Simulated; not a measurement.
Ba: energy against volume

Ba (bcc, Im-3m, 58.175 Å³/atom and stress up to 0.01 GPa in the relaxed cell, cube axes along x, y and z) under an equal strain ε along all three axes. PBEsol in a plane-wave DFT program (PAW, default set), 420 eV, 19×19×19 Γ-centred mesh, Fermi-Dirac smearing 0.10 eV. Against the start cell, which lies near the measured one, the relaxed cell differs by -8.0 % in volume; the values below rest on it.

Here V stands for volume and E for E less E0.

| volume (Å³/atom) | E less E0 (meV/atom) | pressure (GPa) |
|---|---|---|
| 54.7536 | 5.84 | 0.61 |
| 55.5959 | 3.18 | 0.45 |
| 56.4469 | 1.34 | 0.29 |
| 57.3065 | 0.28 | 0.15 |
| 58.1747 | 0.00 | 0.01 |
| 59.0517 | 0.47 | -0.13 |
| 59.9375 | 1.68 | -0.25 |
| 60.8321 | 3.60 | -0.38 |
| 61.7355 | 6.21 | -0.49 |
| 63.5691 | ? | ? |

Problem. Fit E against V with the third-order Birch-Murnaghan form, a cubic in V^(-2/3), and predict the withheld value at V = 63.5691.

Solution. With u = V^(-2/3) - 0.0666, the rows have u = 0.0027519, 0.0020496, 0.0013579, 0.0006766, 0.0000056, -0.0006555, -0.0013069, -0.0019486, -0.0025808. Least squares gives E = 0.002 - 157.6·u + 850444·u² - 8065267·u³. Residuals (row less fit): -0.001, -0.002, 0.004, -0.002, -0.001, -0.003, 0.001, 0.002, -0.002; standard error 0.003 (degrees of freedom: 5). Its minimum lies at u = 0.0000928, so V0 = (0.0666928)^(-3/2) = 58.06. There d²E/du² = 1696000 and d³E/du³ = -4.839e7, so B0 = (4/9) × 58.06^(-7/3) × 1696000 × 0.160218 = 9.25 GPa (the last factor turns the table's units into GPa), and B0' = 4 + (2/3) × 0.0666928 × (-4.839e7)/1696000 = 2.7. B0' rests on the cubic coefficient alone and has a standard error below 0.1 from these residuals. At the withheld row, u = -0.0038179, so E = 0.002 - 157.6 × (-0.0038179) + 850444 × (-0.0038179)² - 8065267 × (-0.0038179)³ = 13.449 meV/atom. The calculation gives 13.46 meV/atom, 0.011 meV/atom above the prediction (0.1 % of the value itself). The row lies outside the fitted rows, so this is an extrapolation. The scatter of the fitted rows lies at the last printed digit.

In a metal these values are sensitive to mesh and smearing; energies are taken to zero smearing, stresses follow the free energy. Other structures, which can take over under pressure, weren't tried. The same form fitted to the pressure column gives B0' = 2.7; series where the two differ by over 0.4 aren't shown. Rows are the converged runs of the series near zero and its far end, less any whose ions stayed unrelaxed beside relaxed ones; series whose fitted rows scatter by over a few per cent of the range, as at a crossing or softening among them, aren't shown in this form.
